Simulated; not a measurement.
Band offsets of CdSe less MgSe at a (110) junction, both in the zinc blende type (MgSe and CdSe held in this type, which need not be the stable form) on the lattice of MgSe, plain interfaces, from a 7/7 superlattice relaxed at PBE. Every level ran on that geometry; hybrids on coarser meshes.

Methods: PBE (plane waves to 420 eV, PAW); HSE06 (plane waves to 420 eV, PAW). Geometries and values that name no level are of the first. No spin–orbit coupling; PBE gaps are too small against experiment. Its k-point mesh 6×4×1, Fermi–Dirac width 0.01 eV. HSE06 ran on meshes of its own (5×4×5, 4×3×1); its edges and gaps are taken over the mesh and over extra points off it, mostly where PBE has its edges.

| level | valence offset (eV) | conduction offset (eV) | alignment |
|---|---|---|---|
| PBE | +0.87 | – | – |
| HSE06 edges, PBE line-up | (withheld) | (withheld) | (withheld) |
| HSE06 | (withheld) | (withheld) | – |

Some entries are withheld; supply them.


- HSE06 edges, PBE line-up, valence offset (eV): +0.94
- HSE06 edges, PBE line-up, conduction offset (eV): -1.21
- HSE06 edges, PBE line-up, alignment: type I
- HSE06, valence offset (eV): +0.93
- HSE06, conduction offset (eV): -1.23

Against the last row, PBE's valence offset differs by -0.06 eV (PBE less that row).
